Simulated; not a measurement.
## Response to strain in LaAlO3

Take LaAlO3 (space group R-3c, No. 167) as the base.

```xyz
10
Lattice="2.7062 1.5624 4.3975 -2.7062 1.5624 4.3975 0.0000 -3.1249 4.3975" Properties=species:S:1:pos:R:3 pbc="T T T"
La     0.0000     0.0000     3.2981
La     0.0000     0.0000     9.8944
Al     0.0000     0.0000     0.0000
Al     0.0000     0.0000     6.5963
O      0.2094     1.5624     7.6956
O     -1.4578    -0.5998     7.6956
O      1.2484    -0.9626     7.6956
O     -0.2094    -1.5624     5.4969
O      1.4578     0.5998     5.4969
O     -1.2484     0.9626     5.4969
```

Cartesian axes are those of the cell as printed.

Strains are applied to the cell and any free atomic positions relax; under biaxial strain the out-of-plane vector relaxes too.

Levels (PAW, earlier PAW set): PBE (420 eV, no spin-orbit coupling); PBEsol (420 eV, no spin-orbit coupling).

The base cell above is that of PBE; each level relaxes its own structures.

Notes on the quantities. energy relative to the base: free energy F.

```tsv
case	energy relative to the base, PBE	energy relative to the base, PBEsol
biaxial strain −0.81 %, plane normal [001], relaxed out of plane	+1.9 meV/atom	+2.0 meV/atom
biaxial strain +2.65 %, plane normal [001], relaxed out of plane	+19 meV/atom	+20 meV/atom
isotropic strain −3.97 %	+102 meV/atom	+107 meV/atom
isotropic strain +0.34 %	+0.6 meV/atom	+0.7 meV/atom
isotropic strain +1.09 %	+6.4 meV/atom	+6.8 meV/atom
uniaxial strain ε_xx = +2.33 %	+6.1 meV/atom	+6.1 meV/atom
strain tensor (xx, yy, zz, yz, xz, xy) = (−2.56, +0.03, +0.38, −1.06, +0.57, +1.22) %	+12 meV/atom	+12 meV/atom
```

The two levels differ by at most about 5.0 meV/atom. They put the cases in the same order.

Whether these cells are dynamically stable was not tested.
